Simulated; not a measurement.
Zone-centre phonon calculation of TaN (Fm-3m, 2 atoms in the cell) at several settings

```
CELL_PARAMETERS angstrom
      0.00000     2.16356     2.16356
      2.16356     0.00000     2.16356
      2.16356     2.16356     0.00000
ATOMIC_POSITIONS crystal
  Ta 0.50000 0.50000 0.50000
  N  0.00000 0.00000 0.00000
```

Base: PBE, PAW files. Its settings: basis.ecutwfc = 420 eV; kpoints.mp_grid.grid = 9 9 9; hamiltonian.xc = pbe; hamiltonian.pseudopotentials = {kind: paw} (an earlier, softer set of the program's PAW files); scf.occupations.method = methfessel_paxton; scf.occupations.width = 0.136 eV. Starting volume 10.13 Å³ per atom.

Each line gives the change from the base single point and the result:

- kpoints.mp_grid.grid: 9 9 9 → 5 5 5; phonons.method: default → dfpt: zone-centre frequencies (cm⁻¹; negative means imaginary) 0, 0, 0, 518, 518, 518.
- phonons.method: default → dfpt: zone-centre frequencies (cm⁻¹; negative means imaginary) 0, 0, 0, 482, 482, 482.
- scf.convergence.dr2_threshold: default (1e-11 eV in phonon runs) → 0.0001 eV; phonons.method: default → dfpt: zone-centre frequencies (cm⁻¹; negative means imaginary) 0, 0, 0, 482, 482, 482.

The starting cell comes from a database of computed structures (which also holds hypothetical and non-ambient phases and stackings), without a prior relaxation at this level. Its lattice was rescaled by a random factor within 2.5 % of one. Spin polarisation is off. In the base run, with a pressure of about 23 GPa the cell is away from its equilibrium volume at this level.

Frequencies and response belong to this unrelaxed cell. It is a metal, whose free carriers screen out any LO-TO splitting.

Keys are those of the program.
